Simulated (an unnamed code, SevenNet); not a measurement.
## Volume per atom of Ta2N (P-31m, No. 162) at several levels of theory

No measured value is used here.

```csv
level (code),value (Å³/atom)
SevenNet-l3i5 (SevenNet),13.50
LDA (unnamed code),12.85
PBE (unnamed code),13.47
PBE-D3(BJ) (unnamed code),13.16
PBE-D4 (unnamed code),13.29
r²SCAN-D4 (unnamed code),[?]
r²SCAN+rVV10 (unnamed code),[?]
```

Problem. What belongs in the gaps?

Solution. 
- r²SCAN-D4 (unnamed code), value (Å³/atom): 13.23
- r²SCAN+rVV10 (unnamed code), value (Å³/atom): 13.20

Density-functional levels without +SOC have no spin–orbit coupling. SevenNet-l3i5, LDA, PBE, PBE-D3(BJ), PBE-D4, r²SCAN-D4, r²SCAN+rVV10: the relaxation could not lower the start's symmetry, so the cell can be a saddle point above a distorted one. The unnamed code's density-functional and Hartree–Fock values are scalar-relativistic unless marked +SOC, with PAW data made under PBE.

Machine-learned potentials (SevenNet-l3i5) are trained on DFT data, which may include these solids.
